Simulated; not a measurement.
Take ZnO in the wurtzite structure (space group P6_3mc, No. 186; a = 3.231 Å, c = 5.216 Å) as the base. Axes: x lies along a and z along c of the hexagonal cell.

Modification: compressive biaxial strain of 0.35 % in the plane normal to [001], as in epitaxy on a mismatched substrate; the out-of-plane cell vector and the atoms relax.

Levels (PAW, earlier PAW set): PBEsol (420 eV, no spin-orbit coupling); PBEsol+SOC (420 eV, with spin-orbit coupling).

The geometry is relaxed with PBEsol.

| Item | Value |
|---|---|
| PBEsol width of the top valence band | 1.86 eV |
| PBEsol band gap | 0.70 eV |
| PBEsol electron mass | 0.13 mₑ (at Γ) |

### Question
What does PBEsol+SOC give at this geometry for the width of the top valence band, band gap and electron mass?

### Answer
The width of the top valence band decreases by 0.04 eV to 1.82 eV; the band gap decreases by 0.02 eV (0.70 eV → 0.68 eV); the electron mass stays 0.13 mₑ (at Γ).

Single points use the geometry relaxed with PBEsol. Differences between runs with and without spin-orbit coupling are approximate. Masses are band curvatures over ±0.01 Å⁻¹ around the edge. No phonon test of stability was made.
